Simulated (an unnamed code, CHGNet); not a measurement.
# Lattice parameter a of Ni₃Ge (Pm-3m, No. 221, 4 atoms in the cell; start mp-21008) at several levels of theory

No measured value is used here.

```csv
level (code),value (Å)
CHGNet 0.3.0,3.568
LDA (unnamed code),3.489
PBE (unnamed code),3.578
PBE-D4 (unnamed code),3.540
r²SCAN (unnamed code),3.533
```

The crystal itself was run without spin with LDA, PBE, PBE-D4, r²SCAN; a magnetic state was not tried in these runs. CHGNet 0.3.0, LDA, PBE, PBE-D4, r²SCAN: the relaxation could not lower the start's symmetry, so the cell can be a saddle point above a distorted one. The unnamed code's density-functional and Hartree–Fock values are scalar-relativistic unless marked +SOC, with PAW data made under PBE.

Machine-learned potentials (CHGNet 0.3.0) are trained on DFT data: a solid inside that data is no test of them.

A start named mp-… is a Materials Project structure, which need not be a measured phase.

The unnamed code is a first-principles code.
